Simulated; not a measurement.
For ZrAu2 (I4/mmm, No. 139; structure not from a measured cell), LDA (plane waves, PAW) gives:

```
Property                   Result
-------------------  ------------
lattice constant a        3.517 Å
lattice parameter c       8.657 Å
cohesive energy      6.03 eV/atom
```

Question: What does PBE (plane waves, PAW) give for the same quantities?

Answer: 
- lattice constant a: 3.596 Å (goes up by 2.2 %)
- lattice parameter c: 8.848 Å (rises by 2.2 %)
- cohesive energy: 4.70 eV/atom (drops by 1.33 eV/atom)

Changes are worked out from the printed values.

Unless a cell is named, each level is at its own relaxed cell (LDA 17.84, PBE 19.07 Å³/atom).

Levels without +SOC leave out spin–orbit coupling, which shifts energies and cells of such heavy elements.

Caveats: the relaxation could not lower the start's symmetry, so the cell can be a saddle point above a distorted one (LDA, PBE). The program's density-functional and Hartree–Fock values are scalar-relativistic unless marked +SOC, with PAW data made under PBE.
